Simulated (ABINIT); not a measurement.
**Converging the plane-wave cutoff: TiAl (P4mm, 2 atoms in the cell)**

```
CELL_PARAMETERS angstrom
      2.84415     0.00000     0.00000
      0.00000     2.84415     0.00000
      0.00000     0.00000     4.09035
ATOMIC_POSITIONS crystal
  Ti 0.00000 0.00000 0.01222
  Al 0.50000 0.50000 0.50000
```

Method of the run: PBE, norm-conserving pseudopotentials (PseudoDojo nc-sr-05 PBE standard) (plane waves; ABINIT).

Base settings: pseudos = [Ti.upf, Al.upf]; ecut = 42 Ha; ixc = 11; occopt = 7; tsmear = 0.1 eV; ngkpt = 4 4 3; nshiftk = 1; shiftk = 0 0 0; potentials = PseudoDojo nc-sr-05 PBE standard; nband = 13.

The second cell is the first with its lattice scaled by 0.98.

The mesh stays at the base's, so the ladder's end is converged at best in this setting alone.

Only quantities that move along the ladder and can be compared are tabulated.

The count of work is k-points × plane waves × bands × iterations; it is no time. 

The starting cell has typed, rounded lattice constants, without a prior relaxation at this level. Its lattice was rescaled by up to half a per cent. One atom was moved a little off its site on purpose. Spin polarisation is off. Without a gap this mesh is coarse (it stands for a supercell whose shortest vector is 11 Å).

| ecut | free energy less the last step's (meV/atom) | energy of the compressed cell less the first (meV/atom) | pressure (GPa) | largest difference of a force vector from the last step's (eV/Å) | count of work / last |
|---|---|---|---|---|---|
| 15 Ha | 4610.81 | 25.19 | -113.30 | 0.023 | 0.053 |
| 17 Ha | 2871.37 | -2.29 | -80.80 | 0.037 | 0.058 |
| 19 Ha | 1717.24 | 13.10 | -57.34 | 0.024 | 0.076 |
| 21 Ha | 996.00 | 1.10 | -40.02 | 0.009 | 0.087 |
| 23 Ha | 564.31 | 6.29 | -27.52 | 0.002 | 0.100 |
| 25 Ha | 310.09 | 2.59 | -18.52 | 0.004 | 0.12 |
| 29 Ha | 71.16 | 7.43 | -7.35 | 0.002 | 0.14 |
| 34 Ha | 8.27 | 8.56 | -2.88 | 0.000 | 0.20 |
| 38 Ha | 1.48 | 8.84 | -2.11 | 0.000 | 0.25 |
| 42 Ha | 0.87 | 8.84 | -2.02 | 0.000 | 0.27 |
| 46 Ha | 0.80 | 8.84 | -2.01 | 0.000 | 0.28 |
| 50 Ha | 0.73 | 8.83 | -2.02 | 0.000 | 0.38 |
| 57 Ha | 0.57 | 8.82 | -2.02 | 0.000 | 0.42 |
| 63 Ha | 0.47 | 8.81 | -2.02 | 0.000 | 0.49 |
| 74 Ha | 0.37 | 8.81 | -2.02 | 0.000 | 0.68 |
| 84 Ha | 0.15 | 8.79 | -2.03 | 0.000 | 0.82 |
| 101 Ha | 0.00 | 8.78 | -2.02 | 0.000 | 1.0 |

Coarsest ecut that holds the forces within 0.01 eV/Å of the last step, with all finer ones: 21 Ha, at 0.087 of the last step's count of work; the step before is off by 0.024 eV/Å.

Coarsest ecut that holds the free energy within 2 meV/atom of the last step, with all finer ones: 38 Ha, at 0.25 of the last step's count of work; the step before is off by 8.3 meV/atom.

Coarsest ecut that holds the energy of the compressed cell less the first within 0.5 meV/atom of the last step, with all finer ones: 34 Ha, at 0.20 of the last step's count of work; the step before is off by 1.4 meV/atom.

The energy difference between the two cells stays within 1 meV/atom of the last step's from 34 Ha on, the total only from 42 Ha on: much of the error is common to both cells and cancels.

At the lowest cutoff the pressure lies 111 GPa under the last step's, the usual sign of Pulay stress in an incomplete plane-wave basis.
